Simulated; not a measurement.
Start of a relaxation of (In,Cd)(P,S) alloy cell CdInPS (zinc blende start), prepared with a machine-learned potential:

```
CELL_PARAMETERS angstrom
     -5.95479     5.95849     5.96293
      5.95479    -5.95849     5.96293
      5.95479     5.95849    -5.96293
ATOMIC_POSITIONS crystal
  Cd 0.00000 0.24514 0.74514
  In 0.00000 0.49411 0.49411
  Cd 0.00000 0.74514 0.24514
  Cd 0.25000 0.00486 0.75486
  In 0.00000 0.99411 0.99411
  In 0.25000 0.25589 0.50589
  Cd 0.25000 0.50486 0.25486
  Cd 0.50000 0.74514 0.74514
  In 0.25000 0.75589 0.00589
  In 0.50000 0.99411 0.49411
  Cd 0.50000 0.24514 0.24514
  Cd 0.75000 0.50486 0.75486
  In 0.50000 0.49411 0.99411
  In 0.75000 0.75589 0.50589
  Cd 0.75000 0.00486 0.25486
  In 0.75000 0.25589 0.00589
  S  0.25555 0.50555 0.00000
  S  0.24445 0.74445 0.75000
  S  0.25555 0.00555 0.50000
  P  0.50070 0.25070 0.00000
  S  0.24445 0.24445 0.25000
  P  0.49930 0.49930 0.75000
  P  0.50070 0.75070 0.50000
  S  0.75555 0.00555 0.00000
  P  0.49930 0.99930 0.25000
  S  0.74445 0.24445 0.75000
  S  0.75555 0.50555 0.50000
  P  0.00070 0.75070 0.00000
  S  0.74445 0.74445 0.25000
  P  0.99930 0.99930 0.75000
  P  0.00070 0.25070 0.50000
  P  0.99930 0.49930 0.25000
```

The numbers are results of PBE (plane waves to 420 eV, PAW), not measurements. Spin–orbit coupling is left out. Its k-point mesh 3×3×3, Fermi–Dirac width 0.01 eV.

Held fixed: nothing of the cell; free forces relaxed under 0.03 eV/Å.

**Question.** What does it relax into, and how much energy is released?

**Answer.** The energy falls by 0.113 eV, and the end has space group P222_1, which the start had and the run cannot lower.

```
CELL_PARAMETERS angstrom
     -5.83325     5.98068     6.04998
      5.83325    -5.98068     6.04998
      5.83325     5.98068    -6.04998
ATOMIC_POSITIONS crystal
  Cd 0.00000 0.24532 0.74532
  In 0.00000 0.49079 0.49079
  Cd 0.00000 0.74532 0.24532
  Cd 0.25000 0.00468 0.75468
  In 0.00000 0.99079 0.99079
  In 0.25000 0.25921 0.50921
  Cd 0.25000 0.50468 0.25468
  Cd 0.50000 0.74532 0.74532
  In 0.25000 0.75921 0.00921
  In 0.50000 0.99079 0.49079
  Cd 0.50000 0.24532 0.24532
  Cd 0.75000 0.50468 0.75468
  In 0.50000 0.49079 0.99079
  In 0.75000 0.75921 0.50921
  Cd 0.75000 0.00468 0.25468
  In 0.75000 0.25921 0.00921
  S  0.25546 0.50546 0.00000
  S  0.24454 0.74454 0.75000
  S  0.25546 0.00546 0.50000
  P  0.49813 0.24813 0.00000
  S  0.24454 0.24454 0.25000
  P  0.50187 0.50187 0.75000
  P  0.49813 0.74813 0.50000
  S  0.75546 0.00546 0.00000
  P  0.50187 0.00187 0.25000
  S  0.74454 0.24454 0.75000
  S  0.75546 0.50546 0.50000
  P  0.99813 0.74813 0.00000
  S  0.74454 0.74454 0.25000
  P  0.00187 0.00187 0.75000
  P  0.99813 0.24813 0.50000
  P  0.00187 0.50187 0.25000
```
